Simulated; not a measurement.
## Converging the plane-wave cutoff: GaN (R3m, 2 atoms in the cell)

```yaml
crystal:
  lattice:
    - [0.00000, 2.24870, 2.24870]
    - [2.24870, 0.00000, 2.24870]
    - [2.24870, 2.24870, 0.00000]
  atoms:
    - { symbol: Ga, position: [0.00642, 0.00642, 0.00642] }
    - { symbol: N, position: [0.25000, 0.25000, 0.25000] }
```

Method of the run: PBE (plane waves, PAW).

Base settings: basis.ecutwfc = 420 eV; kpoints.mp_grid.grid = 9 9 9; hamiltonian.xc = pbe; hamiltonian.pseudopotentials = {kind: paw} (the program's default PAW files); scf.occupations.method = fermi_dirac; scf.occupations.width = 0.02 eV.

The second cell is the first with its lattice scaled by 0.98.

The mesh stays at the base's, so the ladder's end is converged at best in this setting alone.

The first pressure column holds the program's estimate of the finite-basis (Pulay) stress, which hides part of the cutoff error; the other is without it.

Only quantities that move along the ladder and can be compared are tabulated.

The count of work is k-points × plane waves × bands × iterations; it is no time. 

The starting cell has typed, rounded lattice constants, without a prior relaxation at this level. Its lattice was rescaled by up to half a per cent. One atom was moved a little off its site on purpose. In the base run, with a pressure of about 7 GPa the cell is away from its equilibrium volume at this level.

Steps (basis.ecutwfc): 145 eV; 170 eV; 190 eV; 210 eV; 230 eV; 250 eV; 295 eV; 335 eV; 380 eV; 420 eV; 460 eV; 505 eV; 565 eV; 630 eV; 735 eV; 840 eV; 1010 eV.

Task: What is the coarsest basis.ecutwfc that holds the free energy within 5 meV/atom of the last step, with all finer ones?

Result: 420 eV, at 0.28 of the last step's count of work; the step before is off by 15 meV/atom.

Task: What is the coarsest basis.ecutwfc that holds the pressure within 1 GPa of the last step, with all finer ones?

Result: 295 eV, at 0.16 of the last step's count of work; the step before is off by 11 GPa.

Task: What is the coarsest basis.ecutwfc that holds the energy of the compressed cell less the first within 2 meV/atom of the last step, with all finer ones?

Result: 380 eV, at 0.24 of the last step's count of work; the step before is off by 2.3 meV/atom.

| basis.ecutwfc | free energy less the last step's (meV/atom) | energy of the compressed cell less the first (meV/atom) | pressure (GPa) | pressure without the Pulay estimate (GPa) | largest difference of a force vector from the last step's (eV/Å) | count of work / last |
|---|---|---|---|---|---|---|
| 145 eV | 26497.99 | -157.85 | 2.78 | -949.36 | 0.071 | 0.072 |
| 170 eV | 13626.20 | 230.51 | -0.11 | -571.93 | 0.311 | 0.092 |
| 190 eV | 7953.00 | 41.41 | 20.32 | -385.38 | 0.393 | 0.11 |
| 210 eV | 4404.03 | 40.23 | 17.84 | -247.59 | 0.126 | 0.12 |
| 230 eV | 2309.35 | 132.30 | 18.16 | -148.70 | 0.103 | 0.12 |
| 250 eV | 1147.54 | 111.19 | 17.86 | -82.30 | 0.180 | 0.13 |
| 295 eV | 217.07 | 57.08 | 6.69 | -14.59 | 0.053 | 0.16 |
| 335 eV | 57.87 | 52.22 | 6.14 | 0.46 | 0.015 | 0.20 |
| 380 eV | 14.58 | 54.55 | 6.51 | 4.88 | 0.001 | 0.24 |
| 420 eV | 4.04 | 54.73 | 6.57 | 6.05 | 0.000 | 0.28 |
| 460 eV | 1.26 | 54.64 | 6.55 | 6.42 | 0.000 | 0.32 |
| 505 eV | 0.60 | 54.64 | 6.55 | 6.52 | 0.000 | 0.34 |
| 565 eV | 0.42 | 54.62 | 6.55 | 6.53 | 0.000 | 0.43 |
| 630 eV | 0.28 | 54.60 | 6.54 | 6.53 | 0.000 | 0.53 |
| 735 eV | 0.20 | 54.59 | 6.54 | 6.54 | 0.000 | 0.59 |
| 840 eV | 0.12 | 54.57 | 6.54 | 6.53 | 0.000 | 0.76 |
| 1010 eV | 0.00 | 54.55 | 6.53 | 6.53 | 0.000 | 1.0 |

The energy difference between the two cells stays within 1 meV/atom of the last step's from 380 eV on, the total only from 505 eV on: much of the error is common to both cells and cancels.

At the lowest cutoff the pressure without the Pulay estimate lies 956 GPa under the last step's, the usual sign of Pulay stress in an incomplete plane-wave basis.

Keys are those of the program.
